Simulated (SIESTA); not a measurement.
## Input and output of a self-consistent single point for AlB2 (P6/mmm, 3 atoms in the cell) (SIESTA)

Method of the run: GGA PBE, numerical atomic orbitals DZP, PseudoDojo PBE standard norm-conserving potentials (rewritten from UPF to PSML) run with SIESTA.

Input:

```
# files in the folder: Al.psml B.psml (PseudoDojo PBE standard)
SystemName  AlB2
SystemLabel AlB2

NumberOfAtoms                3
NumberOfSpecies              2
%block ChemicalSpeciesLabel
  1 13 Al
  2 5 B
%endblock ChemicalSpeciesLabel
LatticeConstant              1.0 Ang
%block LatticeVectors
     1.515987000   -2.625766000    0.000000000
     1.515987000    2.625766000    0.000000000
     0.000000000    0.000000000    3.283798000
%endblock LatticeVectors
AtomicCoordinatesFormat      Bohr
%block AtomicCoordinatesAndAtomicSpecies
     0.000000000    0.000000000    0.000000000  1
     2.864800238    1.653992902    3.102739434  2
     2.864800238   -1.653992902    3.102739434  2
%endblock AtomicCoordinatesAndAtomicSpecies

XC.functional                GGA
XC.authors                   PBE
PAO.BasisSize                DZP
PAO.EnergyShift              0.01 Ry
MeshCutoff                   300 Ry
%block kgrid.MonkhorstPack
   16   0   0  0.0
    0  16   0  0.0
    0   0  13  0.0
%endblock kgrid.MonkhorstPack
OccupationFunction           MP
OccupationMPOrder            0
ElectronicTemperature        136.0 meV

MaxSCFIterations             150
SCF.Mixer.Method             Pulay
SCF.Mixer.Weight             0.2
SCF.Mixer.History            8
SCF.DM.Tolerance             1.0E-05
Diag.ParallelOverK           true
WriteForces                  true
Charge.Mulliken              end
```

Output, abridged:

```
reinit: Reading from file input.fdf

reinit: System Name: AlB2
reinit: System Label: AlB2

coor:   Atomic-coordinates input format  =     Cartesian coordinates
coor:                                            (in Bohr units)

siesta: Atomic coordinates (Bohr) and species
siesta:      0.00000   0.00000   0.00000  1        1
siesta:      2.86480   1.65399   3.10274  2        2
siesta:      2.86480  -1.65399   3.10274  2        3

siesta: System type = bulk

initatomlists: Number of atoms, orbitals, and projectors:      3    39    34

siesta: ******************** Simulation parameters ****************************
redata: Spin configuration                          = none
redata: Time-Reversal Symmetry                      = T
redata: Number of Atomic Species                    =        2
redata: Mesh Cutoff                                 =   300.0000 Ry
redata: Net charge of the system                    =     0.0000 |e|
redata: Min. number of SCF Iter                     =        0
redata: Max. number of SCF Iter                     =      150
redata: SCF convergence failure will abort job
redata: SCF mix quantity                            = Hamiltonian
redata: Mix DM or H after convergence               =   F
redata: Recompute H after scf cycle                 =   F
redata: Mix DM in first SCF step                    =   T
redata: No kicks to SCF
redata: DM Mixing Weight for Kicks                  =     0.5000
redata: Require Harris convergence for SCF          =   F
redata: Harris energy tolerance for SCF             =     0.000100 eV
redata: Require DM convergence for SCF              =   T
redata: DM tolerance for SCF                        =     0.000010
redata: Require EDM convergence for SCF             =   F
redata: EDM tolerance for SCF                       =     0.001000 eV
redata: Require H convergence for SCF               =   T
redata: Hamiltonian tolerance for SCF               =     0.001000 eV
   [... lines left out ...]
diag: Used triangular part                          = Lower
diag: Absolute tolerance                            =  0.100E-15
diag: Orthogonalization factor                      =  0.100E-05
diag: Memory factor                                 =  1.0000

superc: Internal auxiliary supercell:     7 x     7 x     5  =     245
superc: Number of atoms, orbitals, and projectors:    735   9555   8330

                        Single-point calculation

superc: Internal auxiliary supercell:     7 x     7 x     5  =     245
superc: Number of atoms, orbitals, and projectors:    735   9555   8330

outcell: Unit cell vectors (Ang):
        1.515987   -2.625766    0.000000
        1.515987    2.625766    0.000000
        0.000000    0.000000    3.283798

outcell: Cell vector modules (Ang)   :    3.031974    3.031974    3.283798
outcell: Cell angles (23,13,12) (deg):     90.0000     90.0000    120.0000
outcell: Cell volume (Ang**3)        :     26.1432
new_DM -- step:     1
Initializing Density Matrix...

Attempting to read DM from file... Failed...
DM filled with atomic data:

InitMesh: MESH = 30 x 30 x 36 = 32400
InitMesh: Mesh cutoff (required, used) =   300.000   332.165 Ry

stepf: Methfessel-Paxton step function
       Using Hermite-Gauss polynomials of order  0
        iscf     Eharris(eV)        E_KS(eV)     FreeEng(eV)     dDmax    Ef(eV) dHmax(eV)
   scf:    1     -207.961944     -222.032480     -222.036550  1.879555 -5.220051  2.763312
   scf:    2     -223.026766     -222.559046     -222.563280  0.033740 -5.150625  1.685615
   scf:    3     -223.064894     -222.893674     -222.897369  0.047907 -5.069500  0.073086
   scf:    4     -222.893390     -222.893734     -222.897452  0.007833 -5.069800  0.064653
   scf:    5     -222.894961     -222.894456     -222.898136  0.003735 -5.069039  0.010110
   scf:    6     -222.894504     -222.894484     -222.898154  0.001277 -5.072213  0.000303
   scf:    7     -222.894484     -222.894484     -222.898154  0.000032 -5.072296  0.000077
   scf:    8     -222.894484     -222.894484     -222.898154  0.000017 -5.072311  0.000003
mix: Pulay -- inversion failed, > SVD [rank/size] 4 / 7
   scf:    9     -222.894484     -222.894484     -222.898154  0.000000 -5.072311  0.000002
SCF Convergence by DM+H criterion
max |DM_out - DM_in|         :     0.0000002661
max |H_out - H_in|      (eV) :     0.0000023679
SCF cycle converged after 9 iterations

Using DM_out to compute the final energy and forces

siesta: E_KS(eV) =             -222.8945

siesta: E_KS - E_eggbox =      -222.8945

siesta: Atomic forces (eV/Ang):
     1    0.000000    0.000000   -0.000000
     2    0.000000    0.000018    0.000000
     3    0.000000   -0.000018    0.000000
   Tot    0.000000    0.000000    0.000000
   Max    0.000018
   Res    0.000009    sqrt( Sum f_i^2 / 3N )
   Max    0.000018    constrained

Stress tensor Voigt[x,y,z,yz,xz,xy] (kbar):       21.34       21.35        4.21        0.00        0.00        0.00
(Free)E + p*V (eV/cell)     -223.1533
Target enthalpy (eV/cell)     -222.8982

siesta: Program's energy decomposition (eV):
siesta: Ebs     =      -107.925626
siesta: Eions   =       456.495772
siesta: Ena     =       181.942037
siesta: Ekin    =       136.552032
siesta: Enl     =        11.925650
siesta: Eso     =         0.000000
siesta: Edftu   =         0.000000
siesta: DEna    =         0.629397
siesta: DUscf   =         0.750334
siesta: DUext   =         0.000000
siesta: Ex      =       -85.637785
siesta: Ec      =       -12.560378
siesta: Exc     =       -98.198163
siesta: Eharris =      -222.894484
siesta: Etot    =      -222.894484
siesta: FreeEng =      -222.898154

siesta: Stress tensor (static) (eV/Ang**3):
siesta:     0.013321    0.000000    0.000000
siesta:     0.000000    0.013326   -0.000000
siesta:     0.000000    0.000000    0.002630

siesta: Cell volume =         26.143151 Ang**3

siesta: Pressure (static):
siesta:                Solid            Molecule  Units
siesta:          -0.00010629         -0.00010629  Ry/Bohr**3
siesta:          -0.00975878         -0.00975919  eV/Ang**3
siesta:         -15.63529571        -15.63594899  kBar

mulliken: Atomic and Orbital Populations:

Species: Al
Atom  Qatom  Qorb
               3s      3s      3py     3pz     3px     3py     3pz     3px
               3Pdxy   3Pdyz   3Pdz2   3Pdxz   3Pdx2-y2
   1  3.133   0.113   0.442  -0.182  -0.286  -0.182   0.583   0.638   0.583
              0.242   0.382   0.177   0.382   0.242

Species: B
Atom  Qatom  Qorb
               2s      2s      2py     2pz     2px     2py     2pz     2px
               3Pdxy   3Pdyz   3Pdz2   3Pdxz   3Pdx2-y2
   2  2.933   0.147   0.575  -0.038  -0.012  -0.038   0.715   0.629   0.715
              0.045   0.060   0.029   0.060   0.045
   3  2.933   0.147   0.575  -0.038  -0.012  -0.038   0.715   0.629   0.715
              0.045   0.060   0.029   0.060   0.045

mulliken: Qtot =        9.000

Mulliken Atomic Populations:
Atom #   charge [q] valence [e]  Species
     1    -0.133392    3.133392  Al
     2     0.066696    2.933304  B
     3     0.066696    2.933304  B
 Total    -0.000000
```

The run converged in 9 iterations.

The starting cell has typed, rounded lattice constants, without a prior relaxation at this level. Its lattice was rescaled by a random factor within 2.5 % of one. Values carry the incompleteness of an atom-centred basis.

Cost on one core of a shared machine: roughly 2 min.
